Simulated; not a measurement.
**Step by step: surface energy of the CaO(100) slab, the mean of its two faces**

We look at the surface energy of the CaO(100) slab, the mean of its two faces. Reaction: 7 CaO (rock salt) → cell A.

A: a slab of CaO (rock salt, Fm-3m) cut along (100), 14 atoms, square cell of 3.42 Å (11.7 Å²), symmetry P4/mmm, 14.4 Å thick under 16 Å of vacuum, in-plane vectors held at the crystal's; planes from bottom to top: CaO × 7; all atoms within 0.5 Å of the crystal's sites, so no reconstruction; spin state with PBE: run without spin.

Setting: static, neutral cells (PAW) whose structures rest at the PBE level. The program runs with its default PAW set. Other levels take these structures. The lattices are those relaxed with PBE, so at other levels the solids can be strained, which adds to the spread. A dispersion term (D3(BJ), or D4 for r2SCAN) was computed beside these levels and is taken off wherever the name lacks it.

Total energies of the cells in eV, at zero smearing width. They compare only within one column; the weights balance every element.

```tsv
cell	atoms	weight	r2SCAN	RPBE
A: CaO(100) slab	14	+1	-16757.45085	-16754.93802
CaO (rock salt)	2	−7	-2394.08933	-2393.66604
```

r2SCAN: (-16757.45085) − 7 × (-2394.08933) = 1.1744 eV; dividing by 2 × 11.668 Å² and converting at 16.022 J/m² per eV/Å² gives 0.81 J/m².

RPBE: (-16754.93802) − 7 × (-2393.66604) = 0.7243 eV; dividing by 2 × 11.668 Å² and converting at 16.022 J/m² per eV/Å² gives 0.50 J/m².
